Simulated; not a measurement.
AlSb/InP zinc blende (001) superlattice Al6In6P5Sb7 on InP, with like interfaces, space group P-4m2.

```xyz
24
Lattice="4.2147 0.0000 0.0000 0.0000 4.2147 0.0000 0.0000 0.0000 37.8979" Properties=species:S:1:pos:R:3 pbc="T T T"
Al     0.0000     0.0000     1.7205
Sb     2.1074     0.0000     3.3394
Al     2.1074     2.1074     4.9539
Sb     0.0000     2.1074     6.5683
Al     0.0000     0.0000     8.1819
Sb     2.1074     0.0000     9.7955
Al     2.1074     2.1074    11.4091
Sb     0.0000     2.1074    13.0227
Al     0.0000     0.0000    14.6371
Sb     2.1074     0.0000    16.2516
Al     2.1074     2.1074    17.8705
Sb     0.0000     2.1074    19.4610
In     0.0000     0.0000    21.2957
P      2.1074     0.0000    22.7860
In     2.1074     2.1074    24.2787
P      0.0000     2.1074    25.7670
In     0.0000     0.0000    27.2561
P      2.1074     0.0000    28.7444
In     2.1074     2.1074    30.2328
P      0.0000     2.1074    31.7219
In     0.0000     0.0000    33.2102
P      2.1074     0.0000    34.7028
In     2.1074     2.1074    36.1931
Sb     0.0000     2.1074     0.1300
```

Level of theory: PBE (plane waves to 420 eV, PAW). Spin–orbit coupling is left out; with elements this heavy it can move edges by tenths of an eV. Its k-point mesh 6×6×1, Fermi–Dirac width 0.01 eV.

Q: List the levels next to the gap at Γ of this cell's own (folded) zone, from the top of the valence band (the table ends after a fixed count of bands, which can cut a degenerate set).

A: 
```tsv
band	E − E_v (eV)
v4	-0.294
v3	-0.294
v2	0.000
v1	0.000
c1	0.256
c2	1.069
c3	1.266
c4	1.316
```
